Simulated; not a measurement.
Functionals compared on a F vacancy (middle of the slab) in a 2x2 cell of the 1x1 (111) surface of fluorite (cut with top plane F), in the program (plane waves, PAW). The structure was relaxed with PBE; the other rows are single points on it, each with its references at the same level. Formation energies are against the clean slab, with the removed F counted as half an F2 molecule. Cutoff 420 eV (500 eV for r2SCAN). The points keep PBE's geometry, so the relaxation of a polaron and the settling of charge on one site are left out. All three used the mesh 3x3x1.

Host crystal: fluorite, with a band gap of 7.15 eV (PBE, scalar-relativistic without spin-orbit coupling). The far smaller gaps below are those of the slab with its vacancy, whose levels lie inside the host's gap.

Slab: 35 atoms, 8.0 Å thick at the start (thin: gaps and levels are the slab's own); k 3x3x1, smearing 0.01 eV, dipole-corrected; 8 atoms held, the rest relaxed; held to the start's symmetry, so lower structures may exist; spin-polarised from one start with parallel moments (other orders not tried), ending with about 1.0 μB a cell; orders that need a larger cell were not tried, no spin-orbit, no U. These notes are the PBE run's. r2SCAN: The program's check for a lower electronic state was not made. HSE06: The program's check for a lower electronic state was not made.

```json
[
 {"functional": "PBE", "formation energy (eV)": "6.52", "gap of the slab on its k-mesh (eV)": "0.71", "highest filled level below the top vacuum level (eV)": "2.58", "magnetic moment of the cell (μB)": "1.00"},
 {"functional": "r2SCAN", "formation energy (eV)": "6.99", "gap of the slab on its k-mesh (eV)": "1.13", "highest filled level below the top vacuum level (eV)": "2.67", "magnetic moment of the cell (μB)": "1.00"},
 {"functional": "HSE06", "formation energy (eV)": "6.83", "gap of the slab on its k-mesh (eV)": "1.48", "highest filled level below the top vacuum level (eV)": "2.87", "magnetic moment of the cell (μB)": "1.00"}
]
```

The program is a quantum-chemistry and plane-wave code.
